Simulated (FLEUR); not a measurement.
A self-consistent single point of C (Fd-3m, 2 atoms in the cell) with FLEUR.

Method of the run: PBE, all-electron FLAPW (FLEUR), scalar-relativistic valence in FLEUR.

The change in words: lattice scaled by 0.98. Reference geometry:
```yaml
crystal:
  lattice:
    - [0.00000, 1.79426, 1.79426]
    - [1.79426, 0.00000, 1.79426]
    - [1.79426, 1.79426, 0.00000]
  atoms:
    - { symbol: C, position: [0.50000, 0.50000, 0.50000] }
    - { symbol: C, position: [0.75000, 0.75000, 0.75000] }
```

Reference input (self-consistent single point, DFT, PBE, all-electron FLAPW (FLEUR), scalar-relativistic valence): Kmax = 4 1/bohr; GmaxXC = 20 1/bohr; xcFunctional = pbe; jspins = 1; l_soc = F; mode = hist; fermiSmearingEnergy = 0.0001 Htr; mesh (inpgen div1-3) = 13 13 13; inpgen gamma flag = false; Gmax = 20 1/bohr; numbands = 0; maxIterBroyd = 15. This run's input differs from it in these lines:

```diff
@@ -3,5 +3,5 @@
 &input film=f /
-0.0000000000 1.7942620000 1.7942620000
-1.7942620000 -0.0000000000 1.7942620000
-1.7942620000 1.7942620000 -0.0000000000
+0.0000000000 1.7583770000 1.7583770000
+1.7583770000 0.0000000000 1.7583770000
+1.7583770000 1.7583770000 0.0000000000
 1.8897261246
@@ -43,5 +43,5 @@
          <bravaisMatrix>
-            <row-1>    0.0000000000000000     3.3906637757770453     3.3906637757770453</row-1>
-            <row-2>    3.3906637757770453     0.0000000000000000     3.3906637757770453</row-2>
-            <row-3>    3.3906637757770453     3.3906637757770453     0.0000000000000000</row-3>
+            <row-1>    0.0000000000000000     3.3228509537957742     3.3228509537957742</row-1>
+            <row-2>    3.3228509537957742     0.0000000000000000     3.3228509537957742</row-2>
+            <row-3>    3.3228509537957742     3.3228509537957742     0.0000000000000000</row-3>
          </bravaisMatrix>
```

Log, with long lists cut:

```
 Iteration:     1   Distance:      27.26519139 me/bohr^3
 Iteration:     2   Distance:      25.70011845 me/bohr^3
 Iteration:     3   Distance:       3.91916025 me/bohr^3
 Iteration:     4   Distance:       2.23586563 me/bohr^3
 Iteration:     5   Distance:       0.27978473 me/bohr^3
   [... 3 lines left out ...]
 Iteration:     9   Distance:       0.00185965 me/bohr^3
 Iteration:    10   Distance:       0.00004435 me/bohr^3
 Iteration:    11   Distance:       0.00004287 me/bohr^3
 Iteration:    12   Distance:       0.00000194 me/bohr^3
 Run finished successfully
 Stop message:
   Structural relaxation: Done

[file out, last iteration]
             iter=     13
[...]
          total density-effective poten   -1.1204494955E+02
          total charge density-energy d   -1.0894462751E+01
 Updated energy parameters for spin:           1
[...]
 fermi energy and band-weighting factors:

[...]
FERMIE:
          first approx. to ef    (T=0)  :   0.488496 htr   (energy of the highest occ. eigenvalue)
          number of occ. states  (T=0)  :        336
          first approx. to seigv (T=0)  :   1.171050 htr
          sum of weights of occ. states :   4.000000
          sum of semicore charge        :   0.000000 e
FERHIS:  Fermi-Energy by histogram:
          bandgap                     :   0.152479 htr
   [... lines left out ...]
          charge neutrality (T=0)     :   0.000000    (zero if the highest occ. eigenvalue is "entirely" occupied)
 Direct bandgap for spin            1 :   0.21031944581143847       Htr
   [... lines left out ...]
 ---->    (input%tkb*entropy) TS=              0.0000000000 htr
 ---->    free energy=                       -76.1796465965 htr
      extrapolation for T->0
 ---->    total electron energy=             -76.1796465965 htr
 ***** TOTAL FORCES ON ATOMS *****
 TOTAL FORCE FOR ATOM TYPE=  1  X=  2.492   Y=  2.492   Z=  2.492
                       FX_TOT= 0.000000 FY_TOT= 0.000000 FZ_TOT= 0.000000
 Structural relaxation: Done
```

The run converged in 12 iterations. FLEUR gives forces in its relaxation mode, with a further iteration, so its stop message speaks of a relaxation. Against the reference run the free energy rises by 31.3 meV/atom and the gap on the mesh goes from 3.974 to 4.149 eV.

The starting cell comes from a database of computed structures (which also holds hypothetical and non-ambient phases and stackings), without a prior relaxation at this level. Its lattice was rescaled by a random factor within 2.5 % of one. For this run, on top of that: lattice scaled by 0.98. Values depend on the basis (sphere radii, cutoffs, local orbitals), which need not be converged.
